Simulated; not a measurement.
Start of a relaxation of (ZnS)6/(CdS)6 wurtzite (0001) superlattice on CdS -2.0% (ZnS held in this type, which need not be the stable form):

```
CELL_PARAMETERS angstrom
      4.11237     0.00000     0.00000
     -2.05618     3.56141     0.00000
      0.00000     0.00000    38.72817
ATOMIC_POSITIONS crystal
  Zn 0.33333 0.66667 0.00000
  S  0.33333 0.66667 0.05810
  Zn 0.66667 0.33333 0.07727
  S  0.66667 0.33333 0.13537
  Zn 0.33333 0.66667 0.15453
  S  0.33333 0.66667 0.21264
  Zn 0.66667 0.33333 0.23180
  S  0.66667 0.33333 0.28990
  Zn 0.33333 0.66667 0.30906
  S  0.33333 0.66667 0.36717
  Zn 0.66667 0.33333 0.38633
  S  0.66667 0.33333 0.44443
  Cd 0.33333 0.66667 0.46660
  S  0.33333 0.66667 0.53383
  Cd 0.66667 0.33333 0.55601
  S  0.66667 0.33333 0.62323
  Cd 0.33333 0.66667 0.64541
  S  0.33333 0.66667 0.71264
  Cd 0.66667 0.33333 0.73481
  S  0.66667 0.33333 0.80204
  Cd 0.33333 0.66667 0.82421
  S  0.33333 0.66667 0.89144
  Cd 0.66667 0.33333 0.91361
  S  0.66667 0.33333 0.98084
```

Level of theory: PBE (plane waves to 420 eV, PAW). No spin–orbit coupling. Its k-point mesh 9×9×1, Fermi–Dirac width 0.01 eV.

Held fixed: cell quantities a, b, angles; free forces relaxed under 0.02 eV/Å.

### Question
What does it relax into, and how much energy is released?

### Answer
The energy falls by 0.322 eV, and the end has space group P3m1, which the start had and the run cannot lower.

```
CELL_PARAMETERS angstrom
      4.11237     0.00000     0.00000
     -2.05618     3.56141     0.00000
      0.00000     0.00000    39.05842
ATOMIC_POSITIONS crystal
  Zn 0.33333 0.66667 0.99706
  S  0.33333 0.66667 0.05758
  Zn 0.66667 0.33333 0.07472
  S  0.66667 0.33333 0.13528
  Zn 0.33333 0.66667 0.15247
  S  0.33333 0.66667 0.21303
  Zn 0.66667 0.33333 0.23022
  S  0.66667 0.33333 0.29078
  Zn 0.33333 0.66667 0.30798
  S  0.33333 0.66667 0.36852
  Zn 0.66667 0.33333 0.38555
  S  0.66667 0.33333 0.44594
  Cd 0.33333 0.66667 0.46918
  S  0.33333 0.66667 0.53473
  Cd 0.66667 0.33333 0.55815
  S  0.66667 0.33333 0.62365
  Cd 0.33333 0.66667 0.64707
  S  0.33333 0.66667 0.71258
  Cd 0.66667 0.33333 0.73601
  S  0.66667 0.33333 0.80153
  Cd 0.33333 0.66667 0.82496
  S  0.33333 0.66667 0.89048
  Cd 0.66667 0.33333 0.91401
  S  0.66667 0.33333 0.97977
```
